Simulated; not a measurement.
Functionals compared on a constructed model of the (111)A surface of zinc-blende InP, In-terminated, P trimer, 2x2 (bottom of the slab: 3 H on 4 bottom sites), in the program (plane waves, PAW). The structure was relaxed with PBE; the other rows are single points on it. Cutoff 420 eV (500 eV for r2SCAN).

Slab: 38 atoms, 15.0 Å thick at the start with caps and adatoms; k 3x3x1, smearing 0.025 eV, dipole-corrected; 8 atoms held, the rest relaxed; held to the start's symmetry, so lower structures may exist; no spin, no spin-orbit, no U. It is one candidate, not shown to be the stable structure of the face. These notes are the PBE run's.

```json
[
 {"functional": "PBE", "gap of the slab on its k-mesh (eV)": "0.45", "highest filled level below the top vacuum level (eV)": "5.63", "rough cost of the single point": "–"},
 {"functional": "r2SCAN", "gap of the slab on its k-mesh (eV)": "…", "highest filled level below the top vacuum level (eV)": "…", "rough cost of the single point": "very roughly 8 core-minutes"}
]
```

Task: Complete the blanks.

Result: 
- r2SCAN, gap of the slab on its k-mesh (eV): 0.74
- r2SCAN, highest filled level below the top vacuum level (eV): 5.85

The program is a first-principles code.
